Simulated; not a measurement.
Consider a 16-atom cell of (Sc,Zr)Al3 started in the Cu3Au (L1_2) type structure, site fractions Sc 0.750, Zr 0.250, short-range order -0.33 in the first shell of the mixed sites (0 is random, a negative value favours unlike neighbours), space group Im-3m at the end, an ordered arrangement that its symmetry holds. Its start:

```yaml
crystal:
  lattice:
    - [4.10786, 4.10786, 4.10786]
    - [-4.10786, 4.10786, -4.10786]
    - [-4.10786, -4.10786, 4.10786]
  atoms:
    - { symbol: Sc, position: [0.00000, 0.50000, 0.50000] }
    - { symbol: Sc, position: [0.00000, 0.00000, 0.00000] }
    - { symbol: Sc, position: [0.50000, 0.00000, 0.50000] }
    - { symbol: Zr, position: [0.50000, 0.50000, 0.00000] }
    - { symbol: Al, position: [0.24969, 0.24969, 0.49939] }
    - { symbol: Al, position: [0.24969, 0.75031, 0.00000] }
    - { symbol: Al, position: [0.75031, 0.75031, 0.50062] }
    - { symbol: Al, position: [0.75031, 0.24969, 0.00000] }
    - { symbol: Al, position: [0.50000, 0.75031, 0.74969] }
    - { symbol: Al, position: [0.50000, 0.24969, 0.25031] }
    - { symbol: Al, position: [0.99939, 0.24969, 0.74969] }
    - { symbol: Al, position: [0.00062, 0.75031, 0.25031] }
    - { symbol: Al, position: [0.24969, 0.50000, 0.25031] }
    - { symbol: Al, position: [0.24969, 0.99939, 0.74969] }
    - { symbol: Al, position: [0.75031, 0.00062, 0.25031] }
    - { symbol: Al, position: [0.75031, 0.50000, 0.74969] }
```

The mixing enthalpy is taken against the end members in the Cu3Au (L1_2) type type (which need not be the stable form of Al3Sc and Al3Zr), relaxed in the same cell and mesh.

Level of theory: PBE (plane waves to 420 eV, PAW). No spin–orbit coupling. Its k-point mesh 6×6×6, Fermi–Dirac width 0.05 eV.

```
end member  weight  volume per atom (Å³)
----------  ------  --------------------
Al3Sc        0.750                 17.31
Al3Zr        0.250                 17.30
```

Problem. Predict the alloy's volume, bond lengths and mixing enthalpy.

Solution. 
| Property | Result |
|---|---|
| volume per atom | 17.28 Å³ |
| Al–Sc bonds | 2.900 Å on average, from 2.895 to 2.902 (36) |
| Al–Zr bonds | 2.909 Å on average, from 2.909 to 2.909 (12) |
| mixing enthalpy per site of the mixed sublattice | -33 meV |
| departure of the mean lattice parameter from Vegard's line | under 0.15 %, inside the noise of the relaxations |
